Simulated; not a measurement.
A calculation on PbI₂ (R-3m, No. 166, 6 atoms in the cell; start COD 9009143) returned lattice constant a 4.540 Å, lattice parameter c 42.601 Å, bulk modulus 8.27 GPa, cohesive energy 2.78 eV/atom.

Task: Which level of theory produced these numbers?
(A) LDA
(B) PBE
(C) r²SCAN
(D) PBEsol

Result: D, PBEsol

The others give: LDA 4.465 Å, 40.947 Å, 16.5 GPa, 3.10 eV/atom; PBE 4.674 Å, 46.896 Å, 2.23 GPa, 2.53 eV/atom; r²SCAN 4.628 Å, 43.933 Å, 7.83 GPa, 2.55 eV/atom.

Unless a cell is named, each level is at its own relaxed cell (LDA 39.27, PBE 49.29, PBEsol 42.25, r²SCAN 45.26 Å³/atom).

Caveats: the bulk modulus is −V dP/dV from two relaxed cells at ±2 % in volume (LDA, PBE, r²SCAN, PBEsol); the relaxation could not lower the start's symmetry, so the cell can be a saddle point above a distorted one (LDA, PBE, r²SCAN, PBEsol). The program's density-functional and Hartree–Fock values are scalar-relativistic unless marked +SOC, with PAW data made under PBE.
